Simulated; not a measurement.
**CsCl-type NaI (model structure)**

Method: PBE-D3(BJ) (plane waves, PAW).

Numerical settings: plane-wave cutoff 500 eV, 8×8×8 k mesh, gaussian smearing 0.02 eV, scalar-relativistic PAW data made under PBE.

Cell (relaxed at this level):

```
CELL_PARAMETERS angstrom
      3.96593     0.00000     0.00000
      0.00000     3.96593     0.00000
      0.00000     0.00000     3.96593
ATOMIC_POSITIONS crystal
  Na 0.00000 0.00000 0.00000
  I  0.50000 0.50000 0.50000
```

```
Property                       Result
--------  ---------------------------
band gap  2.39 eV (on the SCF k mesh)
```

Note: the relaxation could raise the start's symmetry but not lower it, so the cell can be a saddle point.

Spin–orbit coupling is not included; with these elements it can move the gap by several tenths of an eV or more.

Static lattice: no zero-point or thermal effects.

Computing time: around 8 core-seconds (rough).

A model structure was made by putting elements into a prototype or built by hand; it is no filed structure, need not be a known phase, and can be a saddle point held by its symmetry.

The program is an electronic-structure code.
